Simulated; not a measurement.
Starting structure for the (113) surface of germanium, unpaired: 0 pairs of surface atoms bonded, H on every dangling bond (bottom of the slab: unlike the top, one pair of surface atoms bonded, Ge1 and Ge2, H on every dangling bond left, free).

```xyz
38
Lattice="8.1459 0.0000 0.0000 2.0365 6.7542 0.0000 0.0000 0.0000 29.5000" Properties=species:S:1:pos:R:3 pbc="T T T"
Ge     0.7885     0.0000     9.5334
Ge     3.2845     0.0000     9.5334
Ge     4.0729     2.4561     9.9676
Ge     8.1459     2.4561     9.9676
Ge     2.0365     3.0701    11.2701
Ge     6.1094     3.0701    11.2701
Ge     6.1094     5.5262    11.7043
Ge     2.0365     5.5262    11.7043
Ge     4.0729     6.1402    13.0068
Ge     8.1459     6.1402    13.0068
Ge     6.1094     1.8421    13.4410
Ge     2.0365     1.8421    13.4410
Ge     4.0729     2.4561    14.7435
Ge     8.1459     2.4561    14.7435
Ge     8.1459     4.9121    15.1777
Ge     4.0729     4.9121    15.1777
Ge     6.1094     5.5262    16.4802
Ge     2.0365     5.5262    16.4802
Ge     8.1459     1.2280    16.9144
Ge     4.0729     1.2280    16.9144
Ge     6.1094     1.8421    18.2169
Ge     2.0365     1.8421    18.2169
Ge     2.0365     4.2981    18.6511
Ge     6.1094     4.2981    18.6511
Ge     8.1459     4.9121    19.9536
Ge     4.0729     4.9121    19.9536
Ge     2.0365     0.6140    20.3878
Ge     6.1094     0.6140    20.3878
H      2.3497     6.3597     8.1425
H      5.7617     6.3532     8.0494
H      4.0138     3.2641     8.5472
H      8.0925     3.2212     8.6142
H      8.1410     4.1987    21.2622
H      4.1048     4.1775    21.3219
H      0.8737     1.0650    21.3449
H      3.1867     1.0591    21.4506
H      4.9604     1.1092    21.3600
H      7.2283     1.1026    21.4398
```

The numbers are results of PBE (plane waves to 420 eV, PAW), not measurements.

Set-up: 38 atoms, 13.4 Å thick at the start with caps and adatoms (thin: gaps and levels are the slab's own); mesh 4x4x1; 0.025 eV smearing; dipole correction on; 4 atoms held, the rest relaxed; no symmetry held; no spin, no spin-orbit, no U. Held atoms (counted from 1): 13, 14, 15, 16.

### Question
Which atoms move most when this structure relaxes, how far, and what energy is gained?

### Answer
the energy falls by 0.84 eV; the two H atoms on each top Ge end 1.0 Å apart in height, while the top Ge atoms themselves stay nearly level. It is one candidate, not shown to be the stable structure of the face. Moves over a fifth of the largest (Å, atoms counted from 1):

```csv
atom,Δx,Δy,Δz
H37,-0.66,-0.40,-0.78
H35,-0.65,-0.36,-0.78
H36,-0.75,0.09,0.08
H38,-0.71,0.05,0.10
Ge27,-0.30,-0.04,-0.11
Ge28,-0.30,-0.04,-0.10
H30,0.06,-0.14,0.28
H29,-0.10,-0.14,0.24
```

Path of the relaxation:

```
step  E − E_final (eV)  largest force component (eV/Å)
----  ----------------  ------------------------------
1                0.837                           1.208
3                0.061                           0.089
5                0.053                           0.028
7                0.051                           0.019
8                0.043                           0.101
10               0.022                           0.189
12               0.003                           0.077
14               0.000                           0.014
```
